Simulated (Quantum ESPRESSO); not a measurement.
## σxx against uniaxial strain in zinc-blende BAs (space group 216): C11 (Quantum ESPRESSO, PBE)

```xyz
2
Lattice="0.0000 2.4097 2.4097 2.3736 0.0000 2.4097 2.3736 2.4097 0.0000" Properties=species:S:1:pos:R:3 pbc="T T T"
B      0.0000     0.0000     0.0000
As     3.5604     3.6146     3.6146
```

Method of the run: PBE, GBRV 1.5 ultrasoft (PBE) pseudopotentials (plane waves; Quantum ESPRESSO). Settings: ecutwfc = 52 Ry; ecutrho = 260 Ry; occupations = smearing; smearing = fd; degauss = 0.000734986 Ry; potentials = {B: b_pbe_v1.4.uspp.F.UPF, As: as_pbe_v1.uspp.F.UPF}; K_POINTS = automatic 14 14 14 0 0 0; conv_thr = 1e-10 Ry; mixing_beta = 0.3. The cell above is the first row's. The rows stretch one cube axis (x) by the strain ε and hold the other two. Stress is positive in tension. In all rows fractional positions and the k mesh are held.

```
ε (%)  σxx (GPa)
-----  ---------
-1.5       -4.00
-1.0       -2.62
-0.5       -1.27
0.0         0.07
0.5         1.40
1.0         2.71
1.5         4.00
2.0            ?
```

Fit σxx against ε with a parabola, and predict the withheld value at ε = 2.0.

Least squares gives σxx = 0.073 + 2.6664·ε - 0.0319·ε². Residuals (row less fit): -0.002, 0.005, -0.002, -0.003, 0.002, 0.002, -0.001; standard error 0.004 (degrees of freedom: 4). The slope at ε = 0, 2.6664 GPa per cent, gives C11 ≈ 100 × 2.6664 = 267 GPa, for the static lattice. At the withheld row, σxx = 0.073 + 2.6664 × 2.0 - 0.0319 × 2.0² = 5.278 GPa. The calculation gives 5.27 GPa, 0.008 GPa below the prediction (0.1 % of the range of σxx in the table). The row lies outside the fitted rows, so this is an extrapolation. From the scatter of the fitted rows alone, a prediction at this place has a standard error of 0.007 GPa, so the miss is 1.2 times that.

Carrying the step between the two nearest rows on in a straight line would have given 5.29, off by 0.02; series whose last step already gives the withheld value aren't shown. The reference cell has the volume at which an earlier scan in this program and functional put its minimum by a fit. The runs keep the symmetry of the cell, so they don't test it for distortions. The unstrained cell stands at a pressure of -0.07 GPa, and the constants belong to that pressure. By symmetry this strain leaves no force on the atoms; the largest in the rows is 0.000 eV/Å. Cutoffs and mesh are single choices, not tested for convergence of this quantity. Series with a scatter that would blur these digits, or in which a gap closes, are not shown. Strain series were run only where this level's volume lies within 10 % of a first guess from the measured size.
